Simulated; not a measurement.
The complex W vacancy + Nb on the W site in bcc W (the W site; W 2.76 Å away) and its isolated parts, neutral cells.

Computed with PBE, PAW (plane waves to 420 eV). Cell and caveats: 54-site cell; 4×4×4 shifted k-points; no spin–orbit coupling; energies good to tenths of an eV; the relaxation kept the symmetry of the starting site.

```csv
defect,charge,"E_f, elements as references (eV)"
W vacancy,0,3.11
Nb on the W site,0,-0.34
W vacancy + Nb on the W site,0,2.78
```

Binding energy, the parts less the complex: 3.11 + -0.34 − (2.78) = -0.01 eV, within the error of this cell, so no clear binding.
